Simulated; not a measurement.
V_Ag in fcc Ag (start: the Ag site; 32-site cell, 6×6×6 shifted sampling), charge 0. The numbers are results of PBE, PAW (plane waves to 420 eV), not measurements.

```yaml
total_energy_of_the_defect_cell: -235306.3894 eV
total_energy_of_the_perfect_cell: -242897.7552 eV
"μ(Ag) in fcc Ag, atoms added −1": -7590.5506 eV
"Δμ(Ag), host crystal and elements as references": 0.000 eV
```

Task: Work out the formation energy.

Result: E_f = E(defect) − E(perfect) − Σ n μ = 7591.366 − (7590.551) = 0.82 eV.
